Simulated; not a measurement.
Cell and atoms of amorphous B$_{30}$O$_{45}$: The frame is taken from the quench, at a set temperature of 300 K (mean kinetic temperature of the stretch 330 K), run with the CHGNet potential and a short-range wall. O atoms were pushed apart under 1.9 Å during the dynamics, to hinder bonds among them. The volume is set by the preparation, not predicted. It is a model cell: composition and starting density were chosen by hand, and all elements were melted together. The stretch lasted under a few ps.

```
CELL_PARAMETERS angstrom
      9.67788     0.00000     0.00000
      0.00000     9.67788     0.00000
      0.00000     0.00000     9.67788
ATOMIC_POSITIONS crystal
  B  0.04428 0.23486 0.79178
  B  0.33617 0.01142 0.59798
  B  0.69588 0.93900 0.60883
  B  0.06933 0.50488 0.53352
  B  0.84407 0.83688 0.42788
  B  0.78669 0.64801 0.11774
  B  0.91678 0.83224 0.95689
  B  0.77634 0.41208 0.21282
  B  0.24995 0.17219 0.94113
  B  0.81953 0.35818 0.83592
  B  0.29264 0.39376 0.51422
  B  0.09495 0.10937 0.58292
  B  0.54878 0.30377 0.27470
  B  0.36770 0.90028 0.27167
  B  0.37236 0.13436 0.16390
  B  0.25761 0.57793 0.05342
  B  0.14154 0.40018 0.32101
  B  0.70167 0.14115 0.75822
  B  0.13747 0.76136 0.96582
  B  0.84917 0.60241 0.56162
  B  0.46571 0.22021 0.50782
  B  0.60045 0.60459 0.63252
  B  0.48997 0.80869 0.61733
  B  0.57536 0.80766 0.13171
  B  0.62291 0.49714 0.86273
  B  0.40098 0.37820 0.96603
  B  0.20469 0.76609 0.20172
  B  0.68772 0.96497 0.94381
  B  0.98982 0.03366 0.34133
  B  0.98318 0.24357 0.21500
  O  0.29864 0.10085 0.05000
  O  0.71758 0.55710 0.58155
  O  0.82432 0.93666 0.92909
  O  0.89129 0.72550 0.04994
  O  0.73628 0.27201 0.76436
  O  0.04149 0.82411 0.88174
  O  0.91919 0.90836 0.33624
  O  0.45613 0.25028 0.17264
  O  0.06316 0.07938 0.44674
  O  0.27179 0.38015 0.37336
  O  0.24307 0.84429 0.31432
  O  0.46319 0.80689 0.22240
  O  0.88212 0.70305 0.46323
  O  0.36324 0.87591 0.62479
  O  0.85157 0.29363 0.23368
  O  0.76495 0.47995 0.88519
  O  0.21119 0.05488 0.63121
  O  0.74667 0.06888 0.64085
  O  0.22826 0.63431 0.19086
  O  0.63672 0.39930 0.22251
  O  0.59841 0.87733 0.68575
  O  0.99348 0.10192 0.21380
  O  0.37985 0.04337 0.27466
  O  0.21837 0.64242 0.93515
  O  0.72874 0.89388 0.47728
  O  0.20554 0.47739 0.58765
  O  0.14948 0.83967 0.09106
  O  0.32453 0.45789 0.05552
  O  0.33680 0.28187 0.89189
  O  0.12816 0.16597 0.87943
  O  0.08265 0.33662 0.19883
  O  0.39519 0.33341 0.57535
  O  0.95896 0.53242 0.61922
  O  0.02683 0.20428 0.65841
  O  0.63465 0.07957 0.87246
  O  0.83440 0.53595 0.17612
  O  0.51379 0.68403 0.56111
  O  0.96146 0.34005 0.84659
  O  0.60130 0.92301 0.05718
  O  0.04592 0.47408 0.39139
  O  0.55076 0.25036 0.40121
  O  0.56869 0.59230 0.76943
  O  0.44091 0.08964 0.55461
  O  0.53093 0.43081 0.94454
  O  0.65336 0.69371 0.12393
```

Computed with PBE, scalar-relativistic without spin-orbit coupling (plane waves to 420 eV, PAW). Sampling: the zone centre alone; Fermi-Dirac width 0.02 eV; no spin polarisation.

Problem. What static pressure (without the ions' kinetic part) does the frame have on this sampling and cutoff?

Solution. 3.47 GPa

Problem. Which atoms bear the largest forces, and how large is the r.m.s. force component?

Solution. O62 (4.06 eV/Å along [0.73, -0.66, 0.17]), O49 (3.97 eV/Å along [0.18, -0.90, -0.41]), O61 (3.96 eV/Å along [0.92, 0.25, 0.30]), B9 (3.62 eV/Å along [0.54, 0.84, -0.08]), B6 (3.33 eV/Å along [0.19, 0.85, -0.49]), B29 (3.17 eV/Å along [-0.28, -0.40, -0.87]), B11 (3.10 eV/Å along [-0.59, 0.72, -0.35]), B13 (3.06 eV/Å along [-0.30, -0.26, -0.92]). The r.m.s. component is 1.13 eV/Å.
